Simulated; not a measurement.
A geometry from early in the relaxation of the (000-1) surface of wurtzite CdSe, Se-terminated, 2x2 with 2 OH on 4 top atoms (bottom of the slab: 2 H on 4 bottom sites).

Host crystal: wurtzite CdSe, with a band gap (PBE, scalar-relativistic without spin-orbit coupling).

```yaml
crystal:
  lattice:
    - [8.76567, 0.00000, 0.00000]
    - [-4.38283, 7.59129, 0.00000]
    - [0.00000, 0.00000, 32.00000]
  atoms:
    - { symbol: Cd, position: [0.33333, 0.16667, 0.30858] }
    - { symbol: Cd, position: [0.83333, 0.16667, 0.30858] }
    - { symbol: Cd, position: [0.33333, 0.66667, 0.30858] }
    - { symbol: Cd, position: [0.83333, 0.66667, 0.30858] }
    - { symbol: Se, position: [0.16667, 0.33333, 0.33636] }
    - { symbol: Se, position: [0.66667, 0.33333, 0.33636] }
    - { symbol: Se, position: [0.16667, 0.83333, 0.33636] }
    - { symbol: Se, position: [0.66667, 0.83333, 0.33636] }
    - { symbol: Cd, position: [0.16667, 0.33333, 0.42037] }
    - { symbol: Cd, position: [0.66667, 0.33333, 0.42037] }
    - { symbol: Cd, position: [0.16667, 0.83333, 0.42037] }
    - { symbol: Cd, position: [0.66667, 0.83333, 0.42037] }
    - { symbol: Se, position: [0.33333, 0.16667, 0.44815] }
    - { symbol: Se, position: [0.83333, 0.16667, 0.44815] }
    - { symbol: Se, position: [0.33333, 0.66667, 0.44815] }
    - { symbol: Se, position: [0.83333, 0.66667, 0.44815] }
    - { symbol: Cd, position: [0.33333, 0.16667, 0.53216] }
    - { symbol: Cd, position: [0.83333, 0.16667, 0.53216] }
    - { symbol: Cd, position: [0.33333, 0.66667, 0.53216] }
    - { symbol: Cd, position: [0.83333, 0.66667, 0.53216] }
    - { symbol: Se, position: [0.16667, 0.33333, 0.55994] }
    - { symbol: Se, position: [0.66667, 0.33333, 0.55994] }
    - { symbol: Se, position: [0.16667, 0.83333, 0.55994] }
    - { symbol: Se, position: [0.66667, 0.83333, 0.55994] }
    - { symbol: Cd, position: [0.16667, 0.33333, 0.64395] }
    - { symbol: Cd, position: [0.66667, 0.33333, 0.64395] }
    - { symbol: Cd, position: [0.16667, 0.83333, 0.64395] }
    - { symbol: Cd, position: [0.66667, 0.83333, 0.64395] }
    - { symbol: Se, position: [0.33333, 0.16667, 0.67173] }
    - { symbol: Se, position: [0.83333, 0.16667, 0.67173] }
    - { symbol: Se, position: [0.33333, 0.66667, 0.67173] }
    - { symbol: Se, position: [0.83333, 0.66667, 0.67173] }
    - { symbol: H, position: [0.33333, 0.16667, 0.25202] }
    - { symbol: H, position: [0.83333, 0.66667, 0.25202] }
    - { symbol: O, position: [0.33333, 0.16667, 0.72986] }
    - { symbol: H, position: [0.42232, 0.16667, 0.74798] }
    - { symbol: O, position: [0.83333, 0.16667, 0.72986] }
    - { symbol: H, position: [0.92232, 0.16667, 0.74798] }
```

Slab: 38 atoms, 15.9 Å thick at the start with caps and adatoms; k 3x3x1, smearing 0.025 eV, dipole-corrected; one frame; no symmetry held; no spin, no spin-orbit, no U.

**Question.** Which of the free atoms feel forces over three tenths of the largest in PBE, and what are they? Held atoms (counted from 1): 9, 10, 11, 12, 13, 14, 15, 16.

**Answer.** 

```json
[
 {"atom": "O37", "Fx (eV/Å)": "-1.53", "Fy": "0.03", "Fz": "0.02"},
 {"atom": "O35", "Fx (eV/Å)": "-1.53", "Fy": "0.03", "Fz": "0.02"},
 {"atom": "Cd1", "Fx (eV/Å)": "0.16", "Fy": "-0.09", "Fz": "-1.31"},
 {"atom": "Cd4", "Fx (eV/Å)": "0.16", "Fy": "-0.10", "Fz": "-1.31"},
 {"atom": "H36", "Fx (eV/Å)": "0.77", "Fy": "0.00", "Fz": "-0.97"},
 {"atom": "H38", "Fx (eV/Å)": "0.77", "Fy": "0.00", "Fz": "-0.97"},
 {"atom": "Se29", "Fx (eV/Å)": "0.81", "Fy": "-0.11", "Fz": "0.84"},
 {"atom": "Se30", "Fx (eV/Å)": "0.81", "Fy": "-0.11", "Fz": "0.83"},
 {"atom": "Cd25", "Fx (eV/Å)": "-0.10", "Fy": "1.11", "Fz": "-0.03"},
 {"atom": "Cd26", "Fx (eV/Å)": "-0.10", "Fy": "1.11", "Fz": "-0.02"},
 {"atom": "Cd27", "Fx (eV/Å)": "0.02", "Fy": "-1.01", "Fz": "0.16"},
 {"atom": "Cd28", "Fx (eV/Å)": "0.02", "Fy": "-1.00", "Fz": "0.15"},
 {"atom": "Cd2", "Fx (eV/Å)": "-0.18", "Fy": "0.11", "Fz": "0.94"},
 {"atom": "Cd3", "Fx (eV/Å)": "-0.18", "Fy": "0.10", "Fz": "0.94"},
 {"atom": "H33", "Fx (eV/Å)": "-0.02", "Fy": "0.01", "Fz": "0.52"},
 {"atom": "H34", "Fx (eV/Å)": "-0.02", "Fy": "0.01", "Fz": "0.53"},
 {"atom": "Se5", "Fx (eV/Å)": "-0.24", "Fy": "0.14", "Fz": "-0.38"}
]
```
